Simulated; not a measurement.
Given:

End structure of the 1x1 (0001) surface of hcp Co, ferromagnetic:

```xyz
36
Lattice="7.4788 0.0000 0.0000 -3.7394 6.4768 0.0000 0.0000 0.0000 25.5000" Properties=species:S:1:pos:R:3 pbc="T T T"
Co     1.2465     0.7196     9.7630
Co     0.0000     2.8786     9.7630
Co    -1.2465     5.0375     9.7630
Co     3.7394     0.7196     9.7630
Co     2.4929     2.8786     9.7630
Co     1.2465     5.0375     9.7630
Co     6.2323     0.7196     9.7630
Co     4.9858     2.8786     9.7630
Co     3.7394     5.0375     9.7630
Co     0.0000     1.4393    11.7164
Co    -1.2465     3.5982    11.7164
Co    -2.4929     5.7571    11.7164
Co     2.4929     1.4393    11.7164
Co     1.2465     3.5982    11.7164
Co     0.0000     5.7571    11.7164
Co     4.9858     1.4393    11.7164
Co     3.7394     3.5982    11.7164
Co     2.4929     5.7571    11.7164
Co     1.2465     0.7196    13.7836
Co     0.0000     2.8786    13.7836
Co    -1.2465     5.0375    13.7836
Co     3.7394     0.7196    13.7836
Co     2.4929     2.8786    13.7836
Co     1.2465     5.0375    13.7836
Co     6.2323     0.7196    13.7836
Co     4.9858     2.8786    13.7836
Co     3.7394     5.0375    13.7836
Co     0.0000     1.4393    15.7370
Co    -1.2465     3.5982    15.7370
Co    -2.4929     5.7571    15.7370
Co     2.4929     1.4393    15.7370
Co     1.2465     3.5982    15.7370
Co     0.0000     5.7571    15.7370
Co     4.9858     1.4393    15.7370
Co     3.7394     3.5982    15.7370
Co     2.4929     5.7571    15.7370
```

Set-up: 36 atoms, 6.0 Å thick at the start (thin: gaps and levels are the slab's own); mesh 5x5x1; 0.1 eV smearing; dipole correction on; 9 atoms held, the rest relaxed; start symmetry kept, larger cells not searched; spin-polarised, no spin-orbit, no U.

**Question.** What work function of the top face does the program with PBE give?

**Answer.** 4.97 eV
